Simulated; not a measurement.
Substrate model: C(111) 1x1 surface, 12 top atoms, 3 bilayers, bottom bilayer H-capped and fixed, every top atom capped by H; cell 7.5 x 8.7 Å; two neighbouring H replaced by NH2; about 5 Å thick over the host's atoms, 36 atoms held. Calculation: PBE-D3(BJ) (plane waves to 420 eV, PAW). Sampling: 2x1x1 k points. The slab states were run without spin polarisation. Slab thickness, cell and mesh are as stated and are not converged limits. No zero-point or entropy terms are included. Each state was relaxed from one prepared geometry.

One B2H6 a cell is brought to C(111):H with two NH2. Relaxed result near the molecule:

```csv
atom,x (Å),y (Å),z (Å)
H(14),-0.022,8.651,7.801
H(29),-0.027,4.360,7.812
H(30),1.239,6.567,7.804
H(61),-3.733,6.574,7.802
H(76),-2.513,8.701,7.811
H(92),-2.505,4.352,7.807
H(93),-1.264,6.535,7.801
H(95),1.857,3.881,8.657
H(96),2.653,5.346,8.597
B(a0),0.529,5.557,10.804
B(a1),-0.877,6.537,10.436
H(a2),-0.311,6.213,11.586
H(a3),-0.062,5.846,9.662
H(a4),0.403,4.384,11.004
H(a5),1.600,6.091,10.842
H(a6),-1.961,6.035,10.386
H(a7),-0.717,7.707,10.235
```

### Question
What is the adsorption energy against the free B2H6 and the slab before, and how much of it is dispersion?

### Answer
-0.26 eV (negative: bound); the D3 term gives -0.28 eV of it. Its closest contacts to the rest of the cell: H(a3)...H(93) 2.32 Å, H(a3)...H(29) 2.37 Å, H(a3)...H(30) 2.38 Å.
